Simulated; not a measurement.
This input is the reference run, MoS₂ in a hypothetical stacking with S directly above S across the gap between layers (space group P6_3/mmc, No. 194, as in the natural 2H crystal, but not its stacking), computed with PBE-D3(BJ)/PAW, scalar-relativistic without spin-orbit coupling:

Input:
```yaml
crystal:
  lattice:
    - [3.1495631579, 0, 0]
    - [-1.574781579, 2.7276017056, 0]
    - [0, 0, 13.2271534176]
  atoms:
    - { symbol: S, position: [0, 0, 0.1315622449] }
    - { symbol: Mo, position: [0.6666666667, 0.3333333333, 0.25] }
    - { symbol: S, position: [0, 0, 0.3684377551] }
    - { symbol: S, position: [0, 0, 0.6315622449] }
    - { symbol: Mo, position: [0.3333333333, 0.6666666667, 0.75] }
    - { symbol: S, position: [0, 0, 0.8684377551] }
basis: { ecutwfc: 420, ecutrho_ratio: 4, xc_grid: 2, fft_grid_basis: typed }
kpoints: { mp_grid: { grid: [12, 12, 3] } }
hamiltonian:
  xc: pbe
  dispersion: d3bj
  pseudopotentials: { kind: paw }
scf: { occupations: { method: fermi_dirac, width: 0.05 }, convergence: { dr2_threshold: 0.0000000006 } }
output: { forces: true, stress: true }
checkpoint: { write: state.ck, write_every: 1000 }
```

Write the input for this change: a single point with PBE, PAW, 420 eV (noncollinear with spin-orbit coupling).


Input:
```yaml
crystal:
  lattice:
    - [3.1495631579, 0, 0]
    - [-1.574781579, 2.7276017056, 0]
    - [0, 0, 13.2271534176]
  atoms:
    - { symbol: S, position: [0, 0, 0.1315622449], spin: 0 }
    - { symbol: Mo, position: [0.6666666667, 0.3333333333, 0.25], spin: 0 }
    - { symbol: S, position: [0, 0, 0.3684377551], spin: 0 }
    - { symbol: S, position: [0, 0, 0.6315622449], spin: 0 }
    - { symbol: Mo, position: [0.3333333333, 0.6666666667, 0.75], spin: 0 }
    - { symbol: S, position: [0, 0, 0.8684377551], spin: 0 }
basis: { ecutwfc: 420, ecutrho_ratio: 4, xc_grid: 2, fft_grid_basis: typed }
kpoints: { mp_grid: { grid: [12, 12, 3] } }
hamiltonian:
  xc: pbe
  dispersion: none
  pseudopotentials: { kind: paw }
magnetization: { noncollinear: true, spin_orbit: true }
scf: { occupations: { method: fermi_dirac, width: 0.05 }, convergence: { dr2_threshold: 0.0000000006 } }
output: { forces: true, stress: true }
checkpoint: { write: state.ck, write_every: 1000 }
```
This is the input that was run.

Single points use the geometry relaxed with PBE-D3(BJ). The spin-orbit shifts are approximate. Stability against distortions to lower symmetry was not tested. The spin-orbit run has no dispersion term, though the crystal is layered.
